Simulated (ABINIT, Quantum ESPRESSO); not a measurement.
An ABINIT input for a self-consistent single point of AlTlF₄ (P4/mmm, 6 atoms in the cell) (DFT, PBEsol, plane waves, norm-conserving pseudopotentials (PseudoDojo nc-sr-04 PBEsol standard)):

```
# AlTlF4, PseudoDojo nc-sr-04 PBEsol standard
pp_dirpath "./"
pseudos "Al.upf, Tl.upf, F.upf"
acell 3*1.0
rprim
         6.8710630864    0.0000000000    0.0000000000
         0.0000000000    6.8710630864    0.0000000000
         0.0000000000    0.0000000000   11.9159515377
natom 6
ntypat 3
znucl 13 81 9
typat 1 2 3 3 3 3
xcart
         0.0000000000    0.0000000000    0.0000000000
         3.4355315432    3.4355315432    5.9579757689
         0.0000000000    0.0000000000    8.5626836155
         0.0000000000    0.0000000000    3.3532679222
         3.4355315432    0.0000000000    0.0000000000
         0.0000000000    3.4355315432    0.0000000000
ecut 42
occopt 1
nband 26
kptopt 1
ngkpt 9 9 5
nshiftk 1
shiftk 0 0 0
nstep 60
tolvrs 1.0e-12
diemac 4
prtwf 0
prtden 0
prtvol 1
enunit 2
```

Problem. Write the same calculation as an input for Quantum ESPRESSO.

Solution. This is the input that was run; spellings and numerical settings could be chosen otherwise.

```fortran
&CONTROL
   calculation = 'scf'
   prefix = 'scf'
   outdir = './work'
   pseudo_dir = './'
   tprnfor = .true.
   tstress = .true.
/
&SYSTEM
   ibrav = 6
   A = 3.6360100000
   C = 6.3056500000
   nat = 6
   ntyp = 3
   ecutwfc = 40
   ecutrho = 320
   occupations = 'fixed'
   nbnd = 26
   input_dft = 'pbesol'
/
&ELECTRONS
   conv_thr = 1.0d-10
   mixing_beta = 0.3
/
ATOMIC_SPECIES
Al    26.9815  Al.pbe-n-kjpaw_psl.1.0.0.UPF
Tl   204.3800  Tl_pbe_v1.2.uspp.F.UPF
F     18.9984  f_pbe_v1.4.uspp.F.UPF
ATOMIC_POSITIONS {angstrom}
Al    0.0000000000    0.0000000000    0.0000000000
Tl    1.8180050000    1.8180050000    3.1528250000
F     0.0000000000    0.0000000000    4.5311770335
F     0.0000000000    0.0000000000    1.7744729665
F     1.8180050000    0.0000000000    0.0000000000
F     0.0000000000    1.8180050000    0.0000000000
K_POINTS {automatic}
9 9 5  0 0 0
```

Basis, cutoffs, solver keys and any potentials are the target program's own. This input uses DFT, PBEsol, plane waves, SSSP 1.1.2 efficiency (PBE) pseudopotentials.

The starting cell comes from a database of computed structures (which also holds hypothetical and non-ambient phases and stackings), without a prior relaxation at this level.
